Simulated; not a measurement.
Given:

Host crystal: rock-salt TiC, a metal or without a clear band gap (PBE).

End structure of the clean (100) surface of rock-salt TiC in a 2x2 cell (cut with top plane C + Ti):

```yaml
crystal:
  lattice:
    - [6.12783, 0.00000, 0.00000]
    - [0.00000, 6.12783, 0.00000]
    - [0.00000, 0.00000, 25.50000]
  atoms:
    - { symbol: C, position: [0.00000, 0.00000, 0.37102] }
    - { symbol: C, position: [0.00000, 0.50000, 0.37102] }
    - { symbol: C, position: [0.50000, 0.00000, 0.37102] }
    - { symbol: C, position: [0.50000, 0.50000, 0.37102] }
    - { symbol: Ti, position: [0.25000, 0.25000, 0.37574] }
    - { symbol: Ti, position: [0.25000, 0.75000, 0.37574] }
    - { symbol: Ti, position: [0.75000, 0.25000, 0.37574] }
    - { symbol: Ti, position: [0.75000, 0.75000, 0.37574] }
    - { symbol: C, position: [0.25000, 0.25000, 0.45751] }
    - { symbol: C, position: [0.25000, 0.75000, 0.45751] }
    - { symbol: C, position: [0.75000, 0.25000, 0.45751] }
    - { symbol: C, position: [0.75000, 0.75000, 0.45751] }
    - { symbol: Ti, position: [0.00000, 0.00000, 0.45820] }
    - { symbol: Ti, position: [0.00000, 0.50000, 0.45820] }
    - { symbol: Ti, position: [0.50000, 0.00000, 0.45820] }
    - { symbol: Ti, position: [0.50000, 0.50000, 0.45820] }
    - { symbol: C, position: [0.00000, 0.00000, 0.54249] }
    - { symbol: C, position: [0.00000, 0.50000, 0.54249] }
    - { symbol: C, position: [0.50000, 0.00000, 0.54249] }
    - { symbol: C, position: [0.50000, 0.50000, 0.54249] }
    - { symbol: Ti, position: [0.25000, 0.25000, 0.54180] }
    - { symbol: Ti, position: [0.25000, 0.75000, 0.54180] }
    - { symbol: Ti, position: [0.75000, 0.25000, 0.54180] }
    - { symbol: Ti, position: [0.75000, 0.75000, 0.54180] }
    - { symbol: C, position: [0.25000, 0.25000, 0.62898] }
    - { symbol: C, position: [0.25000, 0.75000, 0.62898] }
    - { symbol: C, position: [0.75000, 0.25000, 0.62898] }
    - { symbol: C, position: [0.75000, 0.75000, 0.62898] }
    - { symbol: Ti, position: [0.00000, 0.00000, 0.62426] }
    - { symbol: Ti, position: [0.00000, 0.50000, 0.62426] }
    - { symbol: Ti, position: [0.50000, 0.00000, 0.62426] }
    - { symbol: Ti, position: [0.50000, 0.50000, 0.62426] }
```

Model: 32-atom slab, 6.6 Å thick at the start (thin: gaps and levels are the slab's own), 5x5x1 mesh, Fermi-Dirac 0.1 eV, dipole correction, 16 atoms held, the rest relaxed; start symmetry kept, larger cells not searched; no spin, no spin-orbit, no U.

Problem. Give the work function of the top face at the level PBE run with an electronic-structure code.

Solution. 4.45 eV
